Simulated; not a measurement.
Relaxation of the atoms of CsCrI2 (Cmcm, 8 atoms in the cell) at several settings

```xyz
8
Lattice="4.3747 -6.8299 0.0000 4.3747 6.8299 0.0000 0.0000 0.0000 6.5150" Properties=species:S:1:pos:R:3 pbc="T T T"
Cs     4.3747     2.1800     4.8862
Cs     4.3747    -2.1800     1.6287
Cr     0.0000     0.0000     3.2575
Cr     0.0000     0.0000     0.0000
I      2.0606     1.2876     1.6287
I      6.6889    -1.2876     4.8862
I      2.0606    -1.2876     4.8862
I      6.6889     1.2876     1.6287
```
Moments meant for the start (each program seeds them in its own way; μB, in the order of the atoms Cs Cs Cr Cr I I I I): 0.0 0.0 3.0 3.0 0.0 0.0 0.0 0.0.

Base: PBEsol, PAW files made with PBE. Its settings: kpoints.mp_grid.grid = 3 3 4; hamiltonian.xc = pbesol; hamiltonian.pseudopotentials = {kind: paw} (the program's default PAW files); magnetization.spin_polarized = true; scf.occupations.method = cold; scf.occupations.width = 0.0073 Ry. Starting volume 48.67 Å³ per atom.

Each line gives the change from the base single point and the result:

- atoms moved at random; relax: default → atoms; relax.f_tol: default → 0.03 eV/Å: pressure -0.74 GPa; largest force (vector length) 0.011 eV/Å; relaxation steps 17; free energy against the base single point -51.3 meV/atom.
- atoms moved at random; relax: default → atoms; relax.f_tol: default → 0.1 eV/Å; width narrowed by the program to 0.0377 eV: pressure -1.31 GPa; largest force (vector length) 0.129 eV/Å; relaxation steps 2; free energy against the base single point -27.2 meV/atom.

The starting cell comes from a database of computed structures (which also holds hypothetical and non-ambient phases and stackings), without a prior relaxation at this level. The base single point is ferromagnetic (about 10 μB per cell), while both relaxations ended antiferromagnetic (the two Cr moments opposed, no net moment). The free energies against the base therefore hold the change of magnetic order as well as the gain from moving the atoms. Other orders were not searched systematically. The program warned that, by what it read of turns of the moments, another magnetic order lies lower. The program's pressure includes its estimate of the finite-basis (Pulay) stress.

Left out of this page: 1 run of the series stopped by limits of time or memory.

Keys are those of the program.
